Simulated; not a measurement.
By hand: energy of one form of Nb over another

We look at the energy of one form of Nb over another. The value is E(A) − E(B), in meV per atom.

A: Nb (P6/mmm), 3 atoms in the cell; this is a structure built by hand that this text hasn't matched to a measured one; spin state with PBE: run without spin.
```xyz
3
Lattice="0.0000 0.0000 2.6805 4.8900 0.0000 0.0000 -2.4450 4.2348 0.0000" Properties=species:S:1:pos:R:3 pbc="T T T"
Nb     0.0000     0.0000     0.0000
Nb     2.4450     1.4116     1.3403
Nb     0.0000     2.8232     1.3403
```

B: Nb (bcc, Im-3m), 1 atom in the cell; spin state with PBE: run without spin. Conventional cell: a = 3.3116 Å, b = 3.3116 Å, c = 3.3116 Å, α = 90.00°, β = 90.00°, γ = 90.00°.

Setting: static, neutral cells (PAW) whose structures rest at the PBE level. The program runs with its PAW set soft_1. Other levels take these structures. The lattices are those relaxed with PBE, so at other levels the solids can be strained, which adds to the spread. A dispersion term (D3(BJ), or D4 for r2SCAN) was computed beside these levels and is taken off wherever the name lacks it. No phonons were computed, so the higher form may be unstable once its symmetry is let go.

Total energies of the cells in eV, at zero smearing width. They compare only within one column; the weights balance every element.

```tsv
cell	atoms	weight	r2SCAN	LDA
A: Nb (P6/mmm)	3	+1	-13690.40043	-13327.13470
B: Nb (bcc)	1	−3	-4563.65635	-4442.59012
```

r2SCAN: (-13690.40043) − 3 × (-4563.65635) = 0.569 eV; dividing by 3 atoms gives 190 meV/atom.

LDA: (-13327.13470) − 3 × (-4442.59012) = 0.636 eV; dividing by 3 atoms gives 212 meV/atom.

What follows from the r2SCAN value: Against the thermal energy at 300 K, k_BT = 25.9 meV, the difference of 189.5 meV per atom is 7.3 k_BT. To turn the order at 1000 K, where k_BT = 86.2 meV, the higher one would need 2.2 k_B per atom more entropy.
